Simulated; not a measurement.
## Response to strain in KCl

Consider KCl in the rock salt structure (space group Fm-3m, No. 225; a = 6.2427 Å). Axes: x, y, z lie along the cube axes.

Strains are applied to the cell and any free atomic positions relax; under biaxial strain the out-of-plane vector relaxes too.

Level of theory: PBEsol (PAW, no spin-orbit coupling).

```csv
"biaxial strain, plane normal [111], relaxed out of plane (%)",out-of-plane strain (%)
-2.5,2.58
-2.08,2.16
-1.67,1.75
-1.25,1.32
-0.83,0.89
-0.42,?
0,0.00
```

Task: Fit ε⊥ = −νε + γε² (strains in %) to the rows shown and predict the withheld row.

Result: Least squares on the printed values gives ν = 1.08 (the biaxial Poisson response) and γ = -0.021 (largest residual 0.00 %); this predicts 0.45 %, and the run gives 0.47 %, 0.02 higher.

No phonon test of stability was made.
